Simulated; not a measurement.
Consider the energy of one form of MgF2 over another. The value is E(A) − E(B), in meV per atom.

A: MgF2 (Pa-3), 12 atoms in the cell, strained: lattice held at the given values; this is a structure built by hand that this text hasn't matched to a measured one, k-point mesh 6×6×6 on the run's own vectors.
```yaml
crystal:
  lattice:
    - [4.93000, 0.00000, 0.00000]
    - [0.00000, 4.93000, 0.00000]
    - [0.00000, 0.00000, 4.93000]
  atoms:
    - { symbol: Mg, position: [0.00000, 0.00000, 0.00000] }
    - { symbol: Mg, position: [0.50000, 0.00000, 0.50000] }
    - { symbol: Mg, position: [0.00000, 0.50000, 0.50000] }
    - { symbol: Mg, position: [0.50000, 0.50000, 0.00000] }
    - { symbol: F, position: [0.34162, 0.34162, 0.34162] }
    - { symbol: F, position: [0.15838, 0.65838, 0.84162] }
    - { symbol: F, position: [0.65838, 0.84162, 0.15838] }
    - { symbol: F, position: [0.84162, 0.15838, 0.65838] }
    - { symbol: F, position: [0.65838, 0.65838, 0.65838] }
    - { symbol: F, position: [0.84162, 0.34162, 0.15838] }
    - { symbol: F, position: [0.34162, 0.15838, 0.84162] }
    - { symbol: F, position: [0.15838, 0.84162, 0.34162] }
```

B: MgF2 (rutile, P4₂/mnm), 6 atoms in the cell, k-point mesh 12×8×8 on the run's own vectors.
```yaml
crystal:
  lattice:
    - [0.00000, 0.00000, 3.09410]
    - [4.69852, 0.00000, 0.00000]
    - [0.00000, 4.69852, 0.00000]
  atoms:
    - { symbol: Mg, position: [0.50000, 0.50000, 0.50000] }
    - { symbol: Mg, position: [0.00000, 0.00000, 0.00000] }
    - { symbol: F, position: [0.00000, 0.69642, 0.69642] }
    - { symbol: F, position: [0.00000, 0.30358, 0.30358] }
    - { symbol: F, position: [0.50000, 0.80358, 0.19642] }
    - { symbol: F, position: [0.50000, 0.19642, 0.80358] }
```

Plane-wave PAW calculations with the program, its PAW set soft_1, cutoff 420 eV. The structures are at rest with PBE, within the held lattices; other levels are single points on them. HSE06 runs on coarser k-point meshes, mended by the PBE difference between the two meshes. Neutral cells; Fermi-Dirac smearing of at most 0.05 eV in the solids, energies taken to zero width. The lattices are those relaxed with PBE or held as stated, so at other levels the solids can be strained, which adds to the spread. A dispersion term (D3(BJ), or D4 for r2SCAN) was computed beside these levels and is taken off wherever the name lacks it. Space groups of crystals are read within 0.01 Å. Nuclei at rest; no vibrational terms. The structures are the rest points that the relaxations reached, not proven lowest.

What value does HSE06 give?

65 meV/atom for A less B, so MgF2 (rutile, P4₂/mnm) (B) lies lower.

List the value at the remaining levels and say how far they part.


| Method | value (meV/atom) | less HSE06 |
|---|---|---|
| PBE | 76 | 11 |

The levels shown span 11 meV/atom, from HSE06 (65) to PBE (76).
